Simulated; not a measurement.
Start from YZnCuP₂ (space group P3m1, No. 156; a = 3.919 Å, c = 6.453 Å; a cell from a computed database, its experimental status unchecked). Axes: x lies along a and z along c of the hexagonal cell.

Method: DFT with PBEsol, PAW potentials and a 420 eV plane-wave cutoff, without spin-orbit coupling, earlier PAW set.

Before the change:

The shortest interatomic distance comes out as 2.357 Å and the band gap is zero.

One thing is altered: uniaxial stress, 8 GPa tension along x; all other stress components relax to zero.

Problem. How does this affect the shortest interatomic distance, band gap and energy relative to the base?

Solution. The shortest interatomic distance drops by 0.003 Å (2.357 Å → 2.354 Å); the band gap remains zero; the energy rises by 23 meV/atom.

Load acts through the strain it causes; cell and atoms are relaxed under it. Beyond what the load breaks, stability against distortions was not tested. All final runs are without spin polarisation. A zero or small gap of YZnCuP2 can be the functional's error rather than a property of the material.
